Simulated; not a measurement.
## Worked example: self-consistent single point of CsPbCl3 (P4mm, 5 atoms in the cell) in the unnamed code

Computed with PBE (plane waves, PAW; the unnamed code).

Input as run:

Unnamed-code input:
```yaml
crystal:
  lattice:
    - [5.638050, 0.000000, 0.000000]
    - [0.000000, 5.638050, 0.000000]
    - [0.000000, 0.000000, 5.638050]
  atoms:
    - { symbol: Cs, position: [0.000000, 0.000000, 0.008868] }
    - { symbol: Pb, position: [0.500000, 0.500000, 0.500000] }
    - { symbol: Cl, position: [0.500000, 0.000000, 0.500000] }
    - { symbol: Cl, position: [0.000000, 0.500000, 0.500000] }
    - { symbol: Cl, position: [0.500000, 0.500000, 0.000000] }
basis:
  ecutwfc: 30.9 Ry
kpoints:
  mp_grid:
    grid: [5, 5, 5]
hamiltonian:
  xc: pbe
  pseudopotentials:
    kind: paw
scf:
  occupations:
    method: fermi_dirac
    width: 0.0037 Ry
output:
  forces: true
  eigenvalues: true
  stress: true
```

Output (repeated stretches shortened):

```
WARN dft: RAYON_NUM_THREADS=1 ignored (pool sized by the plan → 1); use --threads N
Pseudopotentials: kind: paw
Pseudopotential: Cs, paw, valence charge 9
Pseudopotential: Pb, paw, valence charge 14
Pseudopotential: Cl, paw, valence charge 7
Crystal: 5 atoms, lattice volume = 179.220 Å³
Basis set: ecut = 420.4159175005146 eV, 3431 PW (Γ), exchange–correlation on 80×80×80 points (8 copies of the dense FFT grid, shifted against one another)
Bands: 27, of which v1, the nominal top of the filled ones, is band 22 counted from 1 (21 counted from 0)
Symmetry: 8 space group operations
Space group: P4mm (ITA 99), of the structure as read, at distance tolerance 5.6e-5 Å
k-points: 18 of 125 (time reversal used)
Initial density: superposition of atomic densities (neutral atoms: chi_scale 0, normalization atom), corrected by the library's trained network
Initial wavefunctions: pseudopotential atomic-orbital guess
Eigensolver: davidson
Functional: x = pbe(κ = 0.804, μ = 0.2195149727645171), c = pbe(β = 0.06672455060314922)
SCF iter   1: F=—  HF=-20823.313267 eV  |F-HF|=—  |Δ(HF+E_count)|=         —  Δρ=5.20e-4  dr2=2.51e-4  ethr=1.77e-3  ⟨swp⟩=7.2  Hψ=2500  notcnv=0
all-band conjugate gradients solve this SCF's bands
preconditioner: auto → Resta (q_TF=auto, 2.159 Å⁻¹)
SCF iter   2: F=—  HF=-20823.312410 eV  |F-HF|=—  |Δ(HF+E_count)|=   8.57e-4  Δρ=2.16e-4  dr2=5.03e-5  ethr=5.70e-7  ⟨swp⟩=3.0  Hψ=1185  notcnv=0  defer=2
SCF iter   3: F=—  HF=-20823.312441 eV  |F-HF|=—  |Δ(HF+E_count)|=   3.07e-5  Δρ=1.04e-4  dr2=9.66e-6  ethr=1.14e-7  ⟨swp⟩=2.1  Hψ=829  notcnv=0  defer=2
SCF iter   4: F=—  HF=-20823.312469 eV  |F-HF|=—  |Δ(HF+E_count)|=   2.83e-5  Δρ=2.61e-5  dr2=1.11e-6  ethr=2.19e-8  ⟨swp⟩=2.0  Hψ=846  notcnv=0  defer=2
SCF iter   5: F=—  HF=-20823.312471 eV  |F-HF|=—  |Δ(HF+E_count)|=   1.49e-6  Δρ=8.24e-6  dr2=1.62e-7  ethr=2.52e-9  ⟨swp⟩=2.1  Hψ=710  notcnv=0  defer=2
SCF iter   6: F=-20823.312471 eV  HF=-20823.312471 eV  |F-HF|=5.91e-9  |Δ(HF+E_count)|=   5.23e-8  Δρ=1.21e-6  dr2=4.00e-9  ethr=2.27e-10  ⟨swp⟩=9.6  Hψ=2412  notcnv=0
SCF 1 converged in 6 iterations: F = -20823.312471 eV  dr2 = 4.00e-9
SCF converged after 6 iterations
Free energy (F): -20823.312471 eV
Harris-Foulkes:  -20823.312471 eV  (|F-HF|=5.91e-9)
Internal energy: -20823.312471 eV  (E = F + TS)
E sigma→0 (E₀):  -20823.312471 eV
Fermi energy:    4.754806 eV
--- Per-component energies (eV) ---
  E_band       = -240.730272
  E_kinetic    = 912.712170
  E_local      = -2689.140205  (includes V_loc(G=0)·N_el)
  E_nonlocal   = 465.700460
  E_hartree    = 1018.431064
  E_xc         = -718.159233
  E_vxc        = -626.695629  (∫ρ·V_xc dr)
  E_paw        = -17446.742847  (= ΣΔE_a)
  E_vpaw       = -340.167963  (= ΣTr[D̂ρ^β])
  E_aug_tail   = 0.000315  (compensation charges beyond the density's cutoff)
  E_ewald      = -2366.114195
  E_smearing   = -0.000000  (= −TS)
  E_closure    = 0.000000  (closes the sum)
  Σ components = -20823.312471   (vs F -20823.312471, Δ=0.00e0)
--- Forces (eV/Å), atoms counted from 1 ---
  atom   1  Cs    -0.00000000     0.00000000    -0.00928295
  atom   2  Pb    -0.00000000     0.00000000     0.01263425
  atom   3  Cl     0.00000000     0.00000000    -0.00387567
  atom   4  Cl     0.00000000     0.00000000    -0.00387567
  atom   5  Cl     0.00000000     0.00000000     0.00440388
  max |Σ_I F_I| component: 3.85e-6 eV/Å
--- Stress (GPa, compression-positive) ---
        1.233500       0.000000      -0.000000
        0.000000       1.233500       0.000000
       -0.000000       0.000000       1.233803
  P = ⅓ Tr σ = 1.2336 GPa (12.336 kbar)
  The stress holds the Pulay correction. Without it, at fixed plane waves, as pw.x and ABINIT print it: P = 1.2283 GPa
--- Band table (eV; the first three rows and the last of 18) ---
  k-point 0: bands = ["-17.4212", "-12.8829", "-12.8828", "-12.6610", "-12.6609", "-12.6609", "-11.1598", "-10.3388", "-10.3383", "-4.2219", "-4.2219", "-4.2217", "-2.7110", "-0.6581", "-0.6581", "-0.6577", "1.3391", "1.3394", "1.3394", "1.4381", [...]
  k-point 1: bands = ["-17.4205", "-12.8829", "-12.8504", "-12.6614", "-12.6614", "-12.6610", "-11.1134", "-10.4413", "-10.3381", "-4.2175", "-4.2152", "-4.2152", "-3.1395", "-0.6330", "-0.6330", "0.0851", "1.3006", "1.3064", "1.3064", "1.4024", [...]
  k-point 2: bands = ["-17.4194", "-12.8827", "-12.7962", "-12.6622", "-12.6622", "-12.6610", "-10.9721", "-10.6766", "-10.3371", "-4.2105", "-4.2043", "-4.2043", "-3.5712", "-0.5908", "-0.5908", "0.7515", "1.2405", "1.2518", "1.2518", "1.3450", [...]
  k-point 17: bands = ["-17.4166", "-12.7404", "-12.7403", "-12.6635", "-12.6634", "-12.6634", "-10.7974", "-10.7120", "-10.7114", "-4.8746", "-4.2628", "-4.2625", "-4.2509", "0.7425", "0.8031", "0.8034", "0.9905", "0.9909", "1.6766", "1.6772", [...]
```

The run converged in 6 iterations.

The starting cell has typed, rounded lattice constants, without a prior relaxation at this level. Its lattice was rescaled by up to half a per cent. One atom was moved a little off its site on purpose. Spin-orbit coupling is off. The unnamed code's pressure includes its estimate of the finite-basis (Pulay) stress. Another mesh or the band path of this cell gives a smaller gap, so this value is not converged in the mesh.
